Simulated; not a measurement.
Response to strain in SnSe2

Start from SnSe2 in the CdI2 type structure (space group P-3m1, No. 164; a = 3.8402 Å, c = 6.0066 Å; layered, stacked along the Cartesian z axis). Axes: x lies along a and z along c of the hexagonal cell.

Strains are applied to the cell and any free atomic positions relax, with the in-plane cell held fixed.

The values are results of PBE-D3(BJ), spin-orbit coupling left out, not measurements.

| change | band gap | width of the top valence band | electron mass | smallest direct gap |
|---|---|---|---|---|
| base | 0.36 eV | 1.99 eV | – | 0.82 eV |
| uniaxial strain ε_zz = −3.00 % | 0.15 eV | 2.35 eV | 0.17 mₑ along x, 0.64 mₑ along y, 0.18 mₑ along z (off the special points) | 0.64 eV |
| uniaxial strain ε_zz = −2.50 % | 0.18 eV | 2.29 eV | 0.17 mₑ along x, 0.64 mₑ along y, 0.19 mₑ along z (off the special points) | 0.67 eV |
| uniaxial strain ε_zz = −1.50 % | ? | ? | 0.18 mₑ along x, 0.64 mₑ along y, 0.21 mₑ along z (off the special points) | 0.73 eV |
| uniaxial strain ε_zz = −0.50 % | 0.33 eV | 2.05 eV | 0.18 mₑ along x, 0.64 mₑ along y, 0.22 mₑ along z (off the special points) | 0.79 eV |
| uniaxial strain ε_zz = +0.50 % | 0.40 eV | 1.94 eV | 0.18 mₑ along x, 0.65 mₑ along y, 0.24 mₑ along z (off the special points) | 0.85 eV |
| uniaxial strain ε_zz = +1.00 % | 0.43 eV | 1.88 eV | 0.19 mₑ along x, 0.65 mₑ along y, 0.25 mₑ along z (off the special points) | 0.88 eV |
| uniaxial strain ε_zz = +2.00 % | 0.50 eV | 1.77 eV | 0.19 mₑ along x, 0.66 mₑ along y, 0.27 mₑ along z (off the special points) | 0.95 eV |
| uniaxial strain ε_zz = +2.50 % | 0.53 eV | 1.72 eV | 0.19 mₑ along x, 0.67 mₑ along y, 0.28 mₑ along z (off the special points) | 0.98 eV |
| uniaxial strain ε_zz = +3.00 % | 0.56 eV | 1.66 eV | 0.18 mₑ along x, 0.67 mₑ along y, 0.33 mₑ along z (off the special points) | 1.01 eV |

What belongs in the blanks?


- uniaxial strain ε_zz = −1.50 %, band gap: 0.26 eV
- uniaxial strain ε_zz = −1.50 %, width of the top valence band: 2.17 eV

Masses are band curvatures over ±0.01 Å⁻¹ around the lowest sampled k-point of the conduction band, which need not be the exact minimum. The jump in the mass along z at +3.00 % may therefore come from the sampling rather than from the strain. Stability against distortions was not tested. A zero or small gap of SnSe2 under uniaxial strain ε_zz = −3.00 %, SnSe2 under uniaxial strain ε_zz = −2.50 % and SnSe2 under uniaxial strain ε_zz = −1.50 % can be the functional's error rather than a property of the material.
